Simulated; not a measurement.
**Rh: uniaxial strain ε_zz = +0.50 %**

Take Rh in the fcc (Cu type) structure (space group Fm-3m, No. 225; a = 3.8320 Å; relaxed with 0.1 eV smearing) as the base. Axes: x, y, z lie along the cube axes.

Now apply this change: the cell is stretched by 0.50 % along z with no lateral relaxation; the atoms relax in the strained cell.

The values are results of PBE/PAW, no spin-orbit coupling, not measurements. Γ-centred 29×29×29 mesh, Fermi–Dirac width 0.1 eV.

| quantity | base | changed | shift |
|---|---|---|---|
| volume per atom | 14.07 Å³ | 14.14 Å³ | +0.07 Å³ |
| space group | Fm-3m (No. 225) | I4/mmm (No. 139) | – |
| shortest interatomic distance | 271.0 pm | 271.0 pm | 0.0 pm |
| energy relative to the base (free energy F) | 0 meV/atom | +0.4 meV/atom | +0.4 meV/atom |
| pressure (mean of the normal stresses, compression positive) | 0.0 GPa | -1.3 GPa | -1.25 GPa |
| band gap | zero | zero | – |
| stress (xx, yy, zz, yz, xz, xy; compression positive) | – | (-0.9, -0.9, -2.0, 0.0, 0.0, 0.0) GPa | – |

Cost of the whole job for the changed cell (relaxation, final SCF and bands): roughly 40 core-seconds.

Stability against distortions was not tested. The final runs are not spin-polarised.
